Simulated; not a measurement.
Cell and atoms of molten Si$_{24}$O$_{48}$Al: The frame is taken from the liquid, at a set temperature of 3500 K (mean kinetic temperature of the stretch 3597 K), run with the CHGNet potential and a short-range wall. O atoms were pushed apart under 1.9 Å during the dynamics, to hinder bonds among them. The volume is set by the preparation, not predicted. It is a model cell: composition and starting density were chosen by hand, and all elements were melted together. Formal charges leave 3 electrons over. Levels lie close to the Fermi energy in this frame, and no moments were tried. The stretch lasted under a few ps.

```
AlO48Si24
1.0
   10.31124     0.00000     0.00000
    0.00000    10.31124     0.00000
    0.00000     0.00000    10.31124
Si O Al
24 48 1
Direct
  0.73922   0.24457   0.08599
  0.04966   0.65559   0.34612
  0.47833   0.85895   0.06300
  0.89799   0.71873   0.52187
  0.27676   0.36986   0.72247
  0.70676   0.06957   0.61582
  0.55754   0.14320   0.12050
  0.69632   0.56171   0.44582
  0.01464   0.93784   0.00281
  0.26885   0.12835   0.62038
  0.01095   0.02255   0.72531
  0.89844   0.26644   0.85718
  0.50451   0.92723   0.55586
  0.80599   0.52621   0.15353
  0.33640   0.82821   0.34296
  0.32102   0.24503   0.31413
  0.29675   0.54483   0.95384
  0.27300   0.75496   0.08962
  0.47191   0.43341   0.50896
  0.75935   0.76666   0.94998
  0.05464   0.16440   0.14089
  0.71683   0.84870   0.71329
  0.71113   0.35087   0.63090
  0.09903   0.45318   0.85260
  0.72694   0.22162   0.56652
  0.28836   0.19744   0.47362
  0.95955   0.56973   0.49560
  0.16537   0.23924   0.23680
  0.69690   0.72738   0.82105
  0.27154   0.59272   0.10798
  0.65797   0.01988   0.75435
  0.14270   0.87911   0.06196
  0.23743   0.37018   0.92974
  0.54678   0.35345   0.62379
  0.07002   0.92259   0.85352
  0.59166   0.19526   0.98452
  0.86340   0.04436   0.65318
  0.62941   0.00221   0.49710
  0.54796   0.82583   0.65821
  0.33789   0.85573   0.97639
  0.63571   0.87293   0.00301
  0.41229   0.50118   0.85050
  0.45052   0.35191   0.38391
  0.74576   0.51269   0.30370
  0.76894   0.60747   0.01815
  0.96039   0.40853   0.90231
  0.01239   0.16665   0.79611
  0.06305   0.09865   0.01896
  0.12089   0.05568   0.61272
  0.76763   0.49853   0.58129
  0.23357   0.93186   0.40163
  0.39351   0.02920   0.59781
  0.05253   0.06450   0.25680
  0.71463   0.14886   0.19355
  0.25130   0.21152   0.75227
  0.33081   0.42508   0.59169
  0.12315   0.43377   0.70239
  0.23461   0.67930   0.35004
  0.47264   0.00145   0.15220
  0.46676   0.84547   0.40495
  0.76852   0.30741   0.76867
  0.86673   0.19456   0.99978
  0.75275   0.69855   0.45741
  0.18135   0.62297   0.91688
  0.88086   0.85558   0.03567
  0.53079   0.56529   0.44867
  0.74945   0.39208   0.10227
  0.43086   0.23619   0.18231
  0.94586   0.59480   0.21662
  0.96693   0.83368   0.43268
  0.38485   0.78126   0.19243
  0.84040   0.80569   0.64124
  0.07368   0.97418   0.37362
```

Level of theory: PBE, scalar-relativistic without spin-orbit coupling (plane waves to 420 eV, PAW). Sampling: the zone centre alone; Fermi-Dirac width 0.1 eV; no spin polarisation, though the count of electrons is odd. One k-point is coarse where levels lie close to the Fermi energy, as here: forces can move by some tenths of an eV/Å on a denser mesh.

What static pressure (without the ions' kinetic part) does the frame have on this sampling and cutoff?

2.60 GPa

Give the forces on the atoms.


```
atom     Fx     Fy     Fz
----  -----  -----  -----
Si1    2.55   1.07  -6.55
Si2    0.73  -1.77  -1.41
Si3    2.54   4.52  -0.49
Si4   -1.93  -0.53  -1.41
Si5    0.48   1.47   2.87
Si6    3.27   4.08  -1.02
Si7   -6.94  -3.27   5.17
Si8   -1.37  -1.89  -1.17
Si9    1.32  -0.26  -0.98
Si10   0.27  -1.95  -3.96
Si11  -0.33   1.78   1.29
Si12  -0.19  -1.11  -0.77
Si13  -2.35  -0.59  -3.76
Si14   1.14   2.95   2.32
Si15  -6.11  -2.93   0.63
Si16   1.66   1.35   0.00
Si17   6.33  -6.85   0.17
Si18  -6.74   0.63  -3.45
Si19  -2.42  -1.00   1.83
Si20   0.47  -0.02   8.09
Si21   0.90   7.12   9.29
Si22  -7.19   0.03   1.94
Si23  -2.17   4.89   2.05
Si24   2.30   1.11   3.34
O25    0.87  -5.88  -3.98
O26   -1.14  -0.04  -0.77
O27    2.70   3.81  -1.10
O28    3.98   2.64   0.50
O29    0.13   0.13  -3.76
O30    2.10   0.64   0.29
O31    0.15  -2.44   0.54
O32    1.99  -3.92   4.22
O33   -3.42   2.98  -1.31
O34    2.33   1.20   0.47
O35   -2.70   1.17  -4.71
O36    3.02   1.79  -0.58
O37    2.21  -1.29  -0.54
O38    1.13   0.56  -0.07
O39    2.83  -1.82   1.41
O40    3.55  -2.18   0.29
O41   -1.41  -1.94   1.04
O42   -1.23   0.94   0.34
O43   -2.57  -2.28  -2.97
O44   -1.39  -0.53  -0.07
O45    0.00   2.85   0.46
O46   -0.23   0.17   0.06
O47   -2.24   2.10   0.58
O48    0.84  -6.28  -7.61
O49    0.40  -1.39  -0.68
O50   -2.55  -3.26  -0.18
O51    0.13  -0.09  -1.25
O52   -0.50  -0.28   1.50
O53   -3.60  -0.63  -1.81
O54   -3.12  -2.86   3.34
O55    2.13   1.01  -1.53
O56    0.67   1.22  -1.25
O57    0.69  -0.23  -0.01
O58   -1.21   1.55  -0.01
O59    1.83  -0.50  -1.79
O60    4.04   1.46   4.49
O61    2.16   0.20   3.21
O62   -2.44   1.25  -1.16
O63    0.69   4.01  -0.07
O64   -8.18   1.44  -5.41
O65   -0.44  -0.10  -1.89
O66    2.31   0.55   1.14
O67    0.15   0.56  -0.30
O68    0.03  -1.37   0.87
O69    1.35   0.01  -0.09
O70    1.76   0.55  -0.70
O71    2.43   1.12   1.37
O72    2.91  -0.76   0.22
Al73   0.67  -4.68   5.19
```
(forces in eV/Å)
